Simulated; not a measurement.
The reference is SnSe$_{2}$ in the CdI2 type structure (space group P-3m1, No. 164; a = 3.7936 Å, c = 5.7438 Å; layered, stacked along the Cartesian z axis).

Perturbation: the layers are restacked (two layers a cell, second shifted by (a₁+a₂)/3, start P-3m1; shifts [u, v] are in units of the layer's in-plane vectors (at 120° in hexagonal layers), while a₁, a₂ are such vectors taken at 60°) and relaxed.

Levels (PAW): PBEsol-D3(BJ) (420 eV, no SOC); HSE06 (420 eV, no SOC).

The geometry is relaxed with PBEsol-D3(BJ).

```
Property                 Result
----------------------  -------
PBEsol-D3(BJ) band gap  0.21 eV
```

Question: What does HSE06 give at this geometry for the band gap?

Answer: The band gap goes up by 0.62 eV, from 0.21 eV to 0.83 eV.

Single points use the geometry relaxed with PBEsol-D3(BJ). HSE06 gaps are upper bounds (no full band path). Stability against distortions was not tested. All final runs are without spin polarisation. The zero or small gap of SnSe2 may open or grow at a better level of theory.
